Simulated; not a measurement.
System: SnSe (Fm-3m, No. 225; start mp-2693; another space group than a measured phase of this formula). Method: LDA (plane waves, PAW).

Input:

Input:
```yaml
crystal:
  lattice:
    - [0.0, 2.928523747, 2.928523747]
    - [2.928523747, 0.0, 2.928523747]
    - [2.928523747, 2.928523747, 0.0]
  atoms:
    - { symbol: Sn, position: [0.0, 0.0, 0.0] }
    - { symbol: Se, position: [0.5, 0.5, 0.5] }
basis:
  ecutwfc: 520
  ecutrho_ratio: 4
  xc_grid: 2
kpoints:
  mp_grid: { grid: [10, 10, 10] }
hamiltonian:
  xc: lda
  dispersion: none
  pseudopotentials: { paw: { folder: ./paw }, kind: paw }
scf:
  occupations: { method: fermi_dirac, width: 0.01 }
output:
  forces: true
  stress: true
  eigenvalues: true
relax:
  f_tol: 0.004
  escape_saddle: false
  max_steps: 80
```

From the output:

```
WARN output.stress: scf.convergence.dr2_threshold = 1e-7 eV (the SCF's general default) is looser than the 2e-10 eV advised for a printed stress (1e-10 eV for …
Relaxation: its limit of steps is 80 (relax.max_steps)
Crystal: 2 atoms, lattice volume = 50.232 Å³
Basis set: ecut = 520 eV, 1363 PW (Γ), exchange–correlation on 64×64×64 points (8 copies of the dense FFT grid, shifted against one another)
Bands: 19, of which v1, the nominal top of the filled ones, is band 15 counted from 1 (14 counted from 0)
Symmetry: 48 space group operations
Space group: Fm-3m (ITA 225), of the structure as read, at distance tolerance 3.7e-5 Å
k-points: 47 of 1000
Initial density: superposition of atomic densities (chi_scale 0.1, normalization cell, long waves kept (reshape's long-wave potential 0.00 eV rms))
Functional: x = slater, c = lda
SCF iter   1: F=—  HF=-11263.860576 eV  |F-HF|=—  |Δ(HF+E_count)|=         —  Δρ=2.47e-2  dr2=3.61e-1
SCF iter   2: F=—  HF=-11263.731050 eV  |F-HF|=—  |Δ(HF+E_count)|=   1.30e-1  Δρ=9.18e-3  dr2=4.25e-2
  ...
SCF iter   6: F=—  HF=-11263.714278 eV  |F-HF|=—  |Δ(HF+E_count)|=   9.71e-8  Δρ=1.95e-5  dr2=7.17e-8
SCF iter   7: F=-11263.714278 eV  HF=-11263.714278 eV  |F-HF|=9.28e-10  |Δ(HF+E_count)|=   1.03e-7  Δρ=1.12e-6  dr2=1.25e-9
SCF 1 converged in 7 iterations: F = -11263.714278 eV  dr2 = 1.25e-9
relax step   1: F+E_penalty+E_count = -11263.71427809 eV  Δ(F+E_penalty+E_count) = +0.000e0 eV  max|allowed force component| = 2.925e-30 eV/Å  Δτ_max = 0.0000 Å  (7 SCF iters, accepted)
SCF converged after 7 iterations
Free energy (F): -11263.714278 eV
Internal energy: -11263.714278 eV  (E = F + TS)
E sigma→0 (E₀):  -11263.714278 eV
Fermi energy:    10.051667 eV
--- Forces (eV/Å), atoms counted from 1 ---
  atom   1  Sn    -0.00000000     0.00000000    -0.00000000
  atom   2  Se    -0.00000000    -0.00000000     0.00000000
--- Stress (GPa, compression-positive) ---
        1.252031       0.000000      -0.000000
        0.000000       1.252031       0.000000
        0.000000       0.000000       1.252031
  P = ⅓ Tr σ = 1.2520 GPa (12.520 kbar)
```

The cell is one volume of an energy–volume scan, off the minimum.

The PAW data were made under PBE.

Note: the relaxation could not lower the start's symmetry, so the cell can be a saddle point above a distorted one.

A start named mp-… is a Materials Project structure, which can be a computed phase never made.
